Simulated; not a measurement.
System: NiAs-type CoSb. Method: LDA (PAW).

Total energies, extrapolated to zero smearing (they compare only within this program, potentials and cutoff):

Magnetic elements are taken in their magnetic phases.

```csv
system,energy (eV/atom)
"NiAs-type CoSb, relaxed",-5699.5427
hcp Co,-5062.7697
rhombohedral A7 Sb,-6335.8207
```

**Question.** Work out the enthalpy of formation per atom.

**Answer.** ΔH_f ≈ ΔE = -5699.5427 − [1 × (-5062.7697) + 1 × (-6335.8207)]/2 = -0.247 eV/atom (0 K, no vibrations). The reference value is -0.217 ± 0.04 eV/atom (measured, 298 K, copied from a table, unchecked, not corrected to a static lattice; as tabulated in Wang et al. (2021), doi:10.1038/s41598-021-94550-5), a difference of -0.030 eV/atom.

Spin–orbit coupling, which matters for such heavy atoms, is left out.

The PAW data were made under PBE.
